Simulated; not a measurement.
## Cubic perovskite BaLiF3: band gap by level of theory

No measured value is used here.

```csv
level (code),value (eV),cell (Å³/atom)
LDA+SOC,6.51 (direct),12.75
BLYP,6.92,12.75
r²SCAN+SOC,7.36 (direct),12.62
B3LYP (VWN-RPA form),9.13,12.75
PBE0,9.50,12.74
r²SCAN0,9.95,12.75
Hartree–Fock,18.44,12.75
G0W0@PBEsol+SOC,10.46,12.75
```

Computed values are for a static lattice. Levels without +SOC have no spin–orbit coupling; where heavier elements are present it shifts gaps, mostly down, and can invert bands.  r²SCAN+SOC, PBE0: the relaxation could not lower the start's symmetry, so the cell can be a saddle point above a distorted one. G0W0@PBEsol+SOC: spin–orbit coupling enters as the shift of the gap found with a semilocal functional. Values are at a fixed cell, not relaxed at this level and not confirmed as the measured one; r²SCAN+SOC at the level's own equilibrium cell; PBE0 at the level's own equilibrium cell. Cutoffs and k meshes differ between the levels. The program's density-functional and Hartree–Fock values are scalar-relativistic unless marked +SOC, with PAW data made under PBE.

The program is a quantum-chemistry and plane-wave code.
